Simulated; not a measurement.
ZrAl₃ (I4/mmm, No. 139)

Method: r²SCAN (plane waves, PAW).

Settings: plane-wave cutoff 560 eV, 20×20×20 k mesh, Fermi–Dirac smearing 0.05 eV, scalar-relativistic PAW data made under PBE.

Cell: relaxed at this level.

For ZrAl₃ (I4/mmm, No. 139), the equilibrium volume per atom comes out as 17.23 Å³/atom and the bulk modulus B0 comes out as 110 GPa. The band gap comes out as none, the lattice constant a is 4.001 Å and the lattice parameter c comes out as 17.223 Å. The pressure derivative B′ of the bulk modulus comes out as 4.0.

Note: the bulk modulus comes from volumes at which shape and atoms were relaxed.

Spin–orbit coupling is not included.

Static lattice: no zero-point or thermal effects.
